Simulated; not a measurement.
Base system: GaCuSe2 in the chalcopyrite structure (space group I-42d, No. 122; a = 5.6718 Å, c = 11.2626 Å).

Calculations: PBE (PAW; 420 eV plane waves; no spin-orbit coupling).

Base values:

```
Property   Value
---------  -----
c/a ratio  1.986
```

The change: a hydrostatic pressure of 4.5 GPa.

Task: Estimate the valence-band top at Γ under this pressure, and the effect on the c/a ratio.

Result: Under pressure, the valence-band top at Γ (three highest levels, from the VBM) lies at 0.00, -0.10, -0.10 eV. This splitting is not caused by the pressure: the unpressed crystal has nearly the same one. The c/a ratio hardly moves (from 1.986 to 1.985).

The levels and masses belong to the bands next to the band gap. Load acts through the strain it causes; cell and atoms are relaxed under it. No phonon test of stability was made. All final runs are without spin polarisation.
